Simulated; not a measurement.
```
CELL_PARAMETERS angstrom
      4.24483     0.00000     0.00000
     -2.12241     3.67613     0.00000
      0.00000     0.00000    20.71355
ATOMIC_POSITIONS crystal
  Mg 0.00000 0.00000 0.00011
  Se 0.00000 0.00000 0.12533
  Mg 0.66667 0.33333 0.16619
  Se 0.66667 0.33333 0.29168
  Mg 0.33333 0.66667 0.33312
  Se 0.33333 0.66667 0.45857
  Mg 0.00000 0.00000 0.50011
  Se 0.00000 0.00000 0.62533
  Mg 0.33333 0.66667 0.66619
  Se 0.33333 0.66667 0.79168
  Mg 0.66667 0.33333 0.83312
  Se 0.66667 0.33333 0.95857
```

Methods: PBE (plane waves to 420 eV, PAW); HSE06 (plane waves to 420 eV, PAW). Geometries and values that name no level are of the first. No spin–orbit coupling; PBE gaps are too small against experiment. Its k-point mesh 9×9×2, Fermi–Dirac width 0.01 eV. HSE06 ran on meshes of its own (6×6×1); its edges and gaps are taken over the mesh and over extra points off it, mostly where PBE has its edges.

Task: Which polytype is this, and how does it compare with the cubic zincblende form (3C)?

Result: MgSe 6H (hcchcc), stacking ACBABC, hexagonality 33 %, space group P6_3mc (a stacking that need not occur in nature); -1.7 meV/atom against 3C (zincblende, not the rock salt structure usual for bulk MgSe), layer spacing over a = 0.8133 (ideal 0.8165), HSE06 gap 3.51 eV.
